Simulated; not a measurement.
# What Ni interstitial (started 1.47 Å from the nearest host atom) does to Ni

Consider an 8-atom supercell of Ni in the fcc (Cu type) structure (space group Fm-3m, No. 225; a = 3.4632 Å; ferromagnetic) at its relaxed geometry.

Now apply this change: one Ni atom is added in an open site, starting 1.47 Å from the nearest host atom, atoms relaxed at fixed cell.

Method: PBEsol (plane waves to 420 eV, PAW, no spin-orbit coupling), earlier PAW set. Settings: 9×9×9 k-points, 0.05 eV Fermi–Dirac smearing.

```json
[
 {"quantity": "pressure", "base": "0.0 GPa", "changed": "75.2 GPa", "shift": "+75.2 GPa"},
 {"quantity": "largest displacement of a host atom from its site in the perfect cell", "base": "–", "changed": "0.21 Å", "shift": "–"},
 {"quantity": "final site of the added atom", "base": "–", "changed": "6 Ni at 1.94 Å (octahedral)", "shift": "–"}
]
```

The moments started ferromagnetic, which is also the order of real Ni. The cell is small, so the values are those of an ordered compound at a high defect concentration; dilute-limit values will differ. The added atom started off the octahedral site and relaxed onto it. This may be a saddle or a higher minimum: in fcc metals a split (dumbbell) interstitial is usually lower in energy. The defect cell is spin-polarised and ends with 4.7 μB per cell, against 4.9 μB for the perfect 8-atom cell. Fractional moments are normal in an itinerant ferromagnet such as Ni.

The program is an electronic-structure code.
